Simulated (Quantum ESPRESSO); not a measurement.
# Several settings converged on AlSb (F-43m, 2 atoms in the cell)

```
CELL_PARAMETERS angstrom
     -3.06079     0.00000     3.06079
      0.00000     3.06079     3.06079
     -3.06079     3.06079     0.00000
ATOMIC_POSITIONS crystal
  Al 0.00000 0.00000 0.00000
  Sb 0.25000 0.25000 0.25000
```

Base method: PBE, SSSP 1.1.2 efficiency (PBE) pseudopotentials (plane waves; Quantum ESPRESSO).

Base settings: ecutwfc = 40 Ry; ecutrho = 320 Ry; occupations = smearing; smearing = fermi-dirac; degauss = 0.000734986 Ry; potentials = {Al: Al.pbe-n-kjpaw_psl.1.0.0.UPF, Sb: sb_pbe_v1.4.uspp.F.UPF}; K_POINTS = automatic 7 7 7 0 0 0; conv_thr = 1e-10 Ry.

The count of work is k-points × plane waves × bands × iterations; it is no time. Core times come from one kind of shared machine, to one figure; runs under 30 s give none.

**Zone-centre phonons against the cutoff**

In this ladder: occupations = fixed; smearing = default; degauss = default; nbnd = 13; ph.x.tr2_ph = 1e-14; ph.x.fildyn = dyn.G; ph.x.epsil = true; dynmat.x.fildyn = dyn.G; dynmat.x.asr = simple. Moved along: ecutrho.

The mesh stays at the base's, so the ladder's end is converged at best in this setting alone.

Frequencies are those of the unrelaxed cell, without the LO-TO term of polar crystals.

Only quantities that move along the ladder and can be compared are tabulated.

```tsv
ecutwfc	highest zone-centre frequency (cm⁻¹)	largest Born charge (mean of the diagonal) (e)	mean ε∞
20 Ry	317.4	0.014	13.614
24 Ry	321.3	1.039	13.350
28 Ry	321.9	1.579	13.247
40 Ry	321.9	1.874	13.211
60 Ry	320.5	1.874	13.209
```

Coarsest ecutwfc that holds the largest Born charge (mean of the diagonal) within 0.05 e of the last step, with all finer ones: 40 Ry; the step before is off by 0.30 e.

Coarsest ecutwfc that holds the highest zone-centre frequency within 2 cm⁻¹: not settled: the last two steps still differ by 1.4 cm⁻¹, over half the tolerance, so the ladder does not show it.

Coarsest ecutwfc that holds the mean ε∞ within 0.1 of the last step, with all finer ones: 28 Ry; the step before is off by 0.14.

**The dielectric constant against the mesh**

In this ladder: occupations = fixed; smearing = default; degauss = default; nbnd = 13; ph.x.tr2_ph = 1e-14; ph.x.trans = false; ph.x.epsil = true; ph.x.zeu = true.

Only quantities that move along the ladder and can be compared are tabulated.

```tsv
K_POINTS	largest Born charge (mean of the diagonal) (e)	mean ε∞
automatic 3 3 3 0 0 0	3.121	33.020
automatic 4 4 4 0 0 0	2.412	21.873
automatic 5 5 5 0 0 0	2.097	16.966
automatic 7 7 7 0 0 0	1.874	13.211
automatic 14 14 14 0 0 0	1.796	11.509
```

Coarsest K_POINTS that holds the mean ε∞ within 0.5 : not settled: the last two steps still differ by 1.7 , over half the tolerance, so the ladder does not show it.

Coarsest K_POINTS that holds the largest Born charge (mean of the diagonal) within 0.05 e: not settled: the last two steps still differ by 0.079 e, over half the tolerance, so the ladder does not show it.

The dielectric constant is not shown to be converged to 2 % within this ladder.

**The size of a vacancy's supercell**

On AlSb (F-43m, 4 atoms in the cell), and larger cells.

Steps: 2 x 1 x 1 supercell, one Sb atom taken out, nothing relaxed; 2 x 2 x 1 supercell, one Sb atom taken out, nothing relaxed; and so on, with the mesh thinned in proportion.

Only quantities that move along the ladder and can be compared are tabulated.

| atoms | energy of the cell with the vacancy less the whole one (holds the removed atom on the program's zero: only its change counts) (eV) | count of work / last | core time / last (rough) |
|---|---|---|---|
| 4 | 2519.185 | 0.48 | 0.3 |
| 8 | 2519.511 | 1.3 | 0.8 |
| 16 | 2519.573 | 1.0 | 1 |

Smallest size that holds the energy of the cell with the vacancy less the whole one (holds the removed atom on the program's zero: only its change counts) within 0.1 eV: not settled: the last two steps still differ by 0.062 eV, over half the tolerance, so the ladder does not show it.

On the base run: the starting cell has typed, rounded lattice constants, without a prior relaxation at this level. Its lattice was rescaled by up to half a per cent.
